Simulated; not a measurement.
Start of a relaxation of wurtzite GaN, (10-10) cell, strained to SiC +1.0% (held in plane at the lattice of SiC strained by +1 %):

```xyz
8
Lattice="3.1229 0.0000 0.0000 0.0000 5.1250 0.0000 0.0000 0.0000 5.6852" Properties=species:S:1:pos:R:3 pbc="T T T"
Ga     0.0000     0.0000     0.0000
N      0.0000     1.9270     0.0000
Ga     1.5614     2.5625     0.9475
N      1.5614     4.4895     0.9475
Ga     1.5614     0.0000     2.8426
N      1.5614     1.9270     2.8426
Ga     0.0000     2.5625     3.7902
N      0.0000     4.4895     3.7902
```

Calculation: PBE (plane waves to 420 eV, PAW). Spin–orbit coupling is left out. Its k-point mesh 10×6×6, Fermi–Dirac width 0.01 eV.

Held fixed: cell quantities a, b, angles; free forces relaxed under 0.01 eV/Å.

What does it relax into, and how much energy is released?

The energy falls by 0.039 eV, and the end has space group Cmc2_1, which the start had and the run cannot lower.

```xyz
8
Lattice="3.1229 0.0000 0.0000 0.0000 5.1250 0.0000 0.0000 0.0000 5.6687" Properties=species:S:1:pos:R:3 pbc="T T T"
Ga     0.0000    -0.0090    -0.0074
N      0.0000     1.9360    -0.0259
Ga     1.5614     2.5535     0.9522
N      1.5614     4.4985     0.9707
Ga     1.5614    -0.0090     2.8269
N      1.5614     1.9360     2.8084
Ga     0.0000     2.5535     3.7866
N      0.0000     4.4985     3.8051
```
